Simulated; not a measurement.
Take CdSe in the zinc blende structure (space group F-43m, No. 216) as the base.

```yaml
crystal:
  lattice:
    - [0.00000, 3.09821, 3.09821]
    - [3.09821, 0.00000, 3.09821]
    - [3.09821, 3.09821, 0.00000]
  atoms:
    - { symbol: Cd, position: [0.00000, 0.00000, 0.00000] }
    - { symbol: Se, position: [0.25000, 0.25000, 0.25000] }
```

Cartesian axes are those of the cell as printed.

The values are results of Kohn–Sham DFT with the PBE functional, run with PAW and 420 eV plane waves, no spin-orbit coupling, not measurements.

Strains are applied to the cell and any free atomic positions relax; under biaxial strain the out-of-plane vector relaxes too.

One change was made to it. Results:

```tsv
quantity	base	after
electron mass	0.052 mₑ (at Γ)	0.048 mₑ out of plane, 0.053 mₑ in plane (at Γ)
valence-band top at Γ (three highest levels, from the VBM)	0.00, 0.00, 0.00 eV	0.00, -0.07, -0.07 eV
band gap	0.49 eV	0.44 eV
pressure (mean of the normal stresses, compression positive)	-0.01 GPa	-0.27 GPa
```

Problem. Which change produced these results?
A. biaxial strain −1.50 %, plane normal [001], relaxed out of plane
B. biaxial strain +2.50 %, plane normal [001], relaxed out of plane
C. biaxial strain +1.00 %, plane normal [001], relaxed out of plane

Solution. C, biaxial strain +1.00 %, plane normal [001], relaxed out of plane. For comparison, the electron mass in the other runs: biaxial strain +2.50 %, plane normal [001], relaxed out of plane gives 0.041 mₑ out of plane, 0.053 mₑ in plane (at Γ); biaxial strain −1.50 %, plane normal [001], relaxed out of plane gives 0.058 mₑ out of plane, 0.051 mₑ in plane (at Γ).

Masses are band curvatures over ±0.01 Å⁻¹ around the edge. Whether these cells are dynamically stable was not tested.
